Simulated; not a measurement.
Consider PbTe in the rock salt structure (space group Fm-3m, No. 225; a = 6.442 Å).

Perturbation: Cd replaces 33.3 % of the Te, ordered in a cell of 6 atoms (starting symmetry Immm) and fully relaxed. This is a hypothetical substitution: in real PbTe, Cd normally takes the Pb site.

The other end (x = 1) is CdPb in the rock salt structure (space group Fm-3m, No. 225; a hypothetical phase, not in the database extracts checked): 27.97 Å³/atom, gap zero; this end may not be an ambient phase.

Levels (PAW, earlier PAW set): PBEsol (420 eV, no spin-orbit coupling); r2SCAN (500 eV, spin-orbit coupling left out).

The geometry is relaxed with PBEsol.

- PBEsol pressure: 0.0 GPa

With r2SCAN at the same geometry, the pressure goes from zero to 1.8 GPa.

Single points use the geometry relaxed with PBEsol. Their cutoffs differ, which shifts pressures a little. Each cell is one ordered arrangement of few atoms, which overstates ordering effects compared with a random alloy. Stability against distortions was not tested. The final runs are not spin-polarised.
